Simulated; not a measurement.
# 1T (CdI2-type) MgBr2

All values below come from PBE-D3(BJ) (plane waves, PAW).

Numerical settings: plane-wave cutoff 500 eV, scalar-relativistic PAW data made under PBE.

Cell: relaxed at this level.

For 1T (CdI2-type) MgBr2, the volume per atom is 26.45 Å³/atom and the lattice constant a is 3.820 Å. The c axis length is 6.280 Å.

The computed numbers hold no vibrational or temperature effects.
